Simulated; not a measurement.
**A computed series for MgS: element substitutions**

Consider MgS in the rock salt structure (space group Fm-3m, No. 225; a = 5.1817 Å).

Each row replaces one element on all its sites; cell and atoms are relaxed.

Levels (PAW, earlier PAW set): PBEsol (420 eV, without spin-orbit coupling); r2SCAN (500 eV, no spin-orbit coupling).

Band gaps by level, all at the geometries relaxed with PBEsol:

```csv
case,PBEsol,r2SCAN
base,2.73 eV,3.50 eV
Mg → Na,zero,zero
Mg → Ba,2.04 eV,2.51 eV
```

NaS was run as a ferromagnet (1.0 μB per cell with r2SCAN, mostly on S); its two-atom cell can't hold antiferromagnetic order, which could change the gap. MgS and BaS were run without spin polarisation. Single points use the geometry relaxed with PBEsol. No phonon test of stability was made. As relaxed here, NaS is a hypothetical phase, not in the database extracts checked.
